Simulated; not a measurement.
The reference is NbN in the rock salt structure (space group Fm-3m, No. 225; a = 4.4122 Å; relaxed with 0.1 eV smearing). Axes: x, y, z lie along the cube axes.

Computed with r2SCAN, PAW, 500 eV (without spin-orbit coupling), earlier PAW set.

The change: compressive biaxial strain of 2.39 % in the plane normal to [001], as in epitaxy on a mismatched substrate; the out-of-plane cell vector and the atoms relax.

### Question
Predict the new ratio −ε⊥/ε∥.

### Answer
The ratio −ε⊥/ε∥ is 0.45.

### Question
What does the calculation give for the in-plane stress after the change?

### Answer
The mean in-plane stress (compression positive) comes out as +21.2 GPa.

### Question
How does this affect the energy relative to the base?

### Answer
The energy rises by 32 meV/atom.

Stability against distortions was not tested. All final runs are without spin polarisation.
